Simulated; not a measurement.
## Carrier properties of Li₃P (P6_3/mmc)

Data:

```xyz
8
Lattice="4.2006 0.0000 0.0000 -2.1003 3.6378 0.0000 0.0000 0.0000 7.5067" Properties=species:S:1:pos:R:3 pbc="T T T"
Li     0.0000     0.0000     1.8767
Li     0.0000     0.0000     5.6300
Li     0.0000     2.4252     4.3848
Li     2.1003     1.2126     3.1218
Li     2.1003     1.2126     0.6315
Li     0.0000     2.4252     6.8752
P      0.0000     2.4252     1.8767
P      2.1003     1.2126     5.6300
```

These are PBEsol, rigid bands (plane waves, PAW, scalar-relativistic) values and carry that method's errors. Cell: cell and atoms relaxed with PBEsol.

```yaml
band_gap: 0.60 eV
electron conductivity mass (300 K, dilute): 0.35 (x), 0.35 (y), 0.23 (z) mₑ
hole conductivity mass (300 K, dilute): 0.83 (x), 0.83 (y), 2.4 (z) mₑ
effective density of states N_c (300 K): 7.8e18 cm⁻³
effective density of states N_v (300 K): 7.4e19 cm⁻³
density_of_states_mass_electrons: 0.46 mₑ
density_of_states_mass_holes: 2.1 mₑ
Seebeck coefficient, n-type 1e19 cm⁻³, 300 K: -206 μV/K
best n-type power factor at 300 K for τ = 10 fs (best axis; densities from 1e16 to 1e21 cm⁻³ tried, whether or not they can be reached): 5.8 μW/(cm·K²) at 3e19 cm⁻³
Seebeck coefficient, p-type 1e19 cm⁻³, 300 K: 383 μV/K
best p-type power factor at 300 K for τ = 10 fs (best axis; densities from 1e16 to 1e21 cm⁻³ tried, whether or not they can be reached): 14.0 μW/(cm·K²) at 3e20 cm⁻³
```

Rigid bands; masses and Seebeck coefficients take one relaxation time τ for all states and one kind of carrier; polarons and phonon drag are left out. Spin-orbit coupling is left out; where it splits the top of the valence band, N_v and the p-type Seebeck coefficient come out somewhat high without it.

Formula and space group known from diffraction (Crystallography Open Database), not checked to be the room-temperature form: Li3P (P6_3/mmc).
